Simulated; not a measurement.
**SnTe (model structure, within 0.1 Å of P6₃/mmc, No. 194, 4 atoms in the cell)**

Computed with PBE0 (plane waves, PAW).

Run with plane-wave cutoff 460 eV, 6×6×4 k mesh (along the axes of the cell as run), Fermi–Dirac smearing 0.01 eV, scalar-relativistic PAW data made under PBE.

Cell (relaxed with PBEsol):

```xyz
4
Lattice="5.3274 0.0000 0.0000 -2.6637 4.6137 0.0000 0.0000 0.0000 6.3485" Properties=species:S:1:pos:R:3 pbc="T T T"
Sn     2.6637     1.5379     0.3972
Sn     0.0000     3.0758     3.5714
Te     2.6637     1.5379     3.5719
Te     0.0000     3.0758     0.3977
```

For SnTe (model structure, within 0.1 Å of P6₃/mmc, No. 194, 4 atoms in the cell), the band gap is 1.14 eV and the direct gap at Γ is 3.93 eV.

Note: cell and atoms aren't relaxed at this level (pressure 1.2 GPa).

Spin–orbit coupling is not included; with these elements it can move the gap by several tenths of an eV or more.

Cost on a shared machine: about 13 core-minutes (a rough figure).

A model structure was made by putting elements into a prototype or built by hand; it is no filed structure, need not be a known phase, and can be a saddle point held by its symmetry.

The program is a first-principles code.
